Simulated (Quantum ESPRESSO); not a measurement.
Output of a Quantum ESPRESSO run (abridged):

```
     Message from routine setup:
     using ibrav=0 with symmetry is DISCOURAGED, use correct ibrav instead
     G-vector sticks info
     --------------------
     sticks:   dense  smooth     PW     G-vecs:    dense   smooth      PW
     Sum        1137     577    177                28887    10251    1743

     bravais-lattice index     =            0
     lattice parameter (alat)  =       5.9775  a.u.
     unit-cell volume          =     213.5808 (a.u.)^3
     number of atoms/cell      =            2
     number of atomic types    =            2
     number of electrons       =        15.00
     number of Kohn-Sham states=           12
     kinetic-energy cutoff     =      50.0000  Ry
     charge density cutoff     =     400.0000  Ry
     scf convergence threshold =      1.0E-10
     mixing beta               =       0.7000
     number of iterations used =            8  plain     mixing
     Exchange-correlation= SLA  PW   PSX  PSC
                           (   1   4  10   8   0   0   0)

     crystal axes: (cart. coord. in units of alat)
               a(1) = (   1.000000   0.000000   0.000000 )
               a(2) = (   0.000000   1.000000   0.000000 )
               a(3) = (   0.000000   0.000000   1.000000 )

     reciprocal axes: (cart. coord. in units 2 pi/alat)
               b(1) = (  1.000000  0.000000  0.000000 )
               b(2) = (  0.000000  1.000000  0.000000 )
               b(3) = (  0.000000  0.000000  1.000000 )

     ./ti_pbesol_v1.4.uspp.F.UPF
     Pseudo is Ultrasoft + core correction, Zval = 12.0
     Using radial grid of  851 points,  6 beta functions with:
     Q(r) pseudized with  6 coefficients,  rinner =    1.000   1.000   1.000
                                                       1.000   1.000

     ./al_pbesol_v1.uspp.F.UPF
     Pseudo is Ultrasoft + core correction, Zval =  3.0
     Using radial grid of  893 points,  3 beta functions with:
     Q(r) pseudized with  8 coefficients,  rinner =    0.900   0.900   0.900
                                                       0.900   0.900

     atomic species   valence    mass     pseudopotential
     Ti               12.00    47.86700     Ti( 1.00)
     Al                3.00    26.98150     Al( 1.00)

      8 Sym. Ops. (no inversion) found

   Cartesian axes

     site n.     atom                  positions (alat units)
         1        Ti     tau(   1) = (   0.0000000   0.0000000   0.0158070  )
         2        Al     tau(   2) = (   0.5000000   0.5000000   0.5000000  )

     number of k points=    40  Gaussian smearing, width (Ry)=  0.0073
                       cart. coord. in units 2pi/alat
        k(    1) = (   0.0000000   0.0000000   0.0000000), wk =   0.0058309
        k(    2) = (   0.0000000   0.0000000   0.1428571), wk =   0.0116618
        k(    3) = (   0.0000000   0.0000000   0.2857143), wk =   0.0116618
   [... 37 lines left out ...]

     Dense  grid:    28887 G-vectors     FFT dimensions: (  40,  40,  40)

     Smooth grid:    10251 G-vectors     FFT dimensions: (  27,  27,  27)

     Initial potential from superposition of free atoms

     starting charge      13.9976, renormalised to      15.0000

     negative rho (up, down):  1.050E-03 0.000E+00

     Self-consistent Calculation

     iteration #  1     ecut=    50.00 Ry     beta= 0.70
     Davidson diagonalization with overlap
     ethr =  1.00E-02,  avg # of iterations =  3.7

     negative rho (up, down):  1.126E-03 0.000E+00

     total energy              =    -125.59179649 Ry
     estimated scf accuracy    <       0.51207210 Ry

     iteration #  2     ecut=    50.00 Ry     beta= 0.70
     Davidson diagonalization with overlap
     ethr =  3.41E-03,  avg # of iterations =  3.8

     negative rho (up, down):  6.950E-04 0.000E+00

     total energy              =    -125.49835544 Ry
     estimated scf accuracy    <       1.60539470 Ry

     iteration #  3     ecut=    50.00 Ry     beta= 0.70
     Davidson diagonalization with overlap
     ethr =  3.41E-03,  avg # of iterations =  2.8

     negative rho (up, down):  6.428E-04 0.000E+00

     total energy              =    -125.84588442 Ry
     estimated scf accuracy    <       0.02144582 Ry

   [... 6 blocks of this kind left out ...]

     iteration # 10     ecut=    50.00 Ry     beta= 0.70
     Davidson diagonalization with overlap
     ethr =  6.88E-12,  avg # of iterations =  3.9

     negative rho (up, down):  6.584E-04 0.000E+00

     total energy              =    -125.85003757 Ry
     estimated scf accuracy    <          5.5E-10 Ry

     iteration # 11     ecut=    50.00 Ry     beta= 0.70
     Davidson diagonalization with overlap
     ethr =  3.66E-12,  avg # of iterations =  1.8

     negative rho (up, down):  6.584E-04 0.000E+00

     End of self-consistent calculation

          k = 0.0000 0.0000 0.0000 (  1309 PWs)   bands (ev):

   -45.0720 -21.3781 -21.3781 -21.3772   2.1874  10.0783  10.0790  13.3721
    13.3735  13.3735  16.0019  16.0066

          k = 0.0000 0.0000 0.1429 (  1289 PWs)   bands (ev):

   -45.0689 -21.4124 -21.3750 -21.3750   2.5160   9.8672  10.2222  12.8871
    12.8871  13.4101  14.9933  16.7289

   [... 38 blocks of this kind left out ...]

     the Fermi energy is    11.5677 ev

!    total energy              =    -125.85003757 Ry
     estimated scf accuracy    <          7.8E-11 Ry
     smearing contrib. (-TS)   =      -0.00025305 Ry
     internal energy E=F+TS    =    -125.84978451 Ry

     The total energy is F=E-TS. E is the sum of the following terms:
     one-electron contribution =     -52.78405198 Ry
     hartree contribution      =      31.43291566 Ry
     xc contribution           =     -22.22228259 Ry
     ewald contribution        =     -82.27636560 Ry

     convergence has been achieved in  11 iterations

     negative rho (up, down):  6.584E-04 0.000E+00

     Forces acting on atoms (cartesian axes, Ry/au):

     atom    1 type  1   force =     0.00000000    0.00000000   -0.01264947
     atom    2 type  2   force =     0.00000000    0.00000000    0.01264947

     Total force =     0.017889     Total SCF correction =     0.000001

     negative rho (up, down):  6.584E-04 0.000E+00
          total   stress  (Ry/bohr**3)                   (kbar)     P=       -9.21
  -0.00006073   0.00000000   0.00000000           -8.93        0.00        0.00
   0.00000000  -0.00006073   0.00000000            0.00       -8.93        0.00
   0.00000000   0.00000000  -0.00006629            0.00        0.00       -9.75

   JOB DONE.
```

**Question.** Write an input that gives this output.

**Answer.** Other spellings and defaults could give the same log, and not every line can be read from it. The input that was run (DFT, PBEsol, plane waves, GBRV 1.5 ultrasoft (PBESOL) pseudopotentials):

```fortran
&control
 calculation = 'scf'
 prefix = 'tial'
 outdir = './work'
 pseudo_dir = './'
 tprnfor = .true.
 tstress = .true.
/
&system
 ibrav = 0
 celldm(1) = 5.97751554
 nat = 2
 ntyp = 2
 ecutwfc = 50
 ecutrho = 400
 occupations = 'smearing'
 smearing = 'gauss'
 degauss = 0.0073499
/
&electrons
 conv_thr = 1e-10
/
ATOMIC_SPECIES
Ti    47.8670  ti_pbesol_v1.4.uspp.F.UPF
Al    26.9815  al_pbesol_v1.uspp.F.UPF
ATOMIC_POSITIONS angstrom
Ti    0.00000000    0.00000000    0.05000015
Al    1.58158250    1.58158250    1.58158250
K_POINTS automatic
7 7 7  0 0 0
CELL_PARAMETERS alat
   1.00000000     0.00000000     0.00000000
   0.00000000     1.00000000     0.00000000
   0.00000000     0.00000000     1.00000000
```

The starting cell comes from a database of computed structures (which also holds hypothetical and non-ambient phases and stackings), without a prior relaxation at this level. Its lattice was rescaled by up to half a per cent. One atom was moved a little off its site on purpose. Spin polarisation is off.
